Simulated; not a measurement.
Reference: MgO (Fm-3m), r2SCAN, rigid bands (plane waves, PAW, scalar-relativistic); axes and stresses refer to this cell.

```
CELL_PARAMETERS angstrom
      0.00000     2.10378     2.10378
      2.10378     0.00000     2.10378
      2.10378     2.10378     0.00000
ATOMIC_POSITIONS crystal
  Mg 0.00000 0.00000 0.00000
  O  0.50000 0.50000 0.50000
```

The hole conductivity mass is 2.3 mₑ and the electron conductivity mass is 0.37 mₑ. The Seebeck coefficient, p-type 1e19 cm⁻³ comes out as 506 μV/K.

### Question
Change: hydrostatic pressure -2 GPa. What happens to hole conductivity mass, electron conductivity mass, Seebeck coefficient, p-type 1e19 cm⁻³?

### Answer
hole conductivity mass moves little, to 2.3 mₑ; electron conductivity mass moves little, to 0.37 mₑ; Seebeck coefficient, p-type 1e19 cm⁻³ moves little, to 507 μV/K.

### Question
Change: uniaxial stress along [110] of -1 GPa (compression positive). What happens to hole conductivity mass, electron conductivity mass, Seebeck coefficient, p-type 1e19 cm⁻³?

### Answer
hole conductivity mass moves little, to 2.3 mₑ; electron conductivity mass moves little, to 0.37 mₑ; Seebeck coefficient, p-type 1e19 cm⁻³ moves little, to 500 μV/K.

### Question
Change: uniaxial stress along [110] of -2 GPa (compression positive). What happens to hole conductivity mass, electron conductivity mass, Seebeck coefficient, p-type 1e19 cm⁻³?

### Answer
hole conductivity mass drops to 2.2 mₑ; electron conductivity mass moves little, to 0.37 mₑ; Seebeck coefficient, p-type 1e19 cm⁻³ falls to 482 μV/K.

### Question
Change: uniaxial stress along [111] of -1 GPa (compression positive). What happens to hole conductivity mass, electron conductivity mass, Seebeck coefficient, p-type 1e19 cm⁻³?

### Answer
hole conductivity mass moves little, to 2.3 mₑ; electron conductivity mass moves little, to 0.37 mₑ; Seebeck coefficient, p-type 1e19 cm⁻³ moves little, to 500 μV/K.

### Question
Change: uniaxial stress along [111] of -2 GPa (compression positive). What happens to hole conductivity mass, electron conductivity mass, Seebeck coefficient, p-type 1e19 cm⁻³?

### Answer
hole conductivity mass decreases to 2.2 mₑ; electron conductivity mass moves little, to 0.37 mₑ; Seebeck coefficient, p-type 1e19 cm⁻³ drops to 486 μV/K.

### Question
Change: uniaxial stress zz = -2 GPa (compression positive). What happens to hole conductivity mass, electron conductivity mass, Seebeck coefficient, p-type 1e19 cm⁻³?

### Answer
hole conductivity mass moves little, to 2.3 mₑ; electron conductivity mass moves little, to 0.37 mₑ; Seebeck coefficient, p-type 1e19 cm⁻³ moves little, to 501 μV/K.

Masses are for dilute carriers at 300 K, harmonic means over directions unless an axis is named. Seebeck coefficients are for the stated density at 300 K, with one relaxation time for all states and whether or not that doping can be reached. Spin-orbit coupling is left out unless a row names it. Stresses and pressures are the targets of the relaxation.  The structure type is held under load, also where the real crystal would transform.
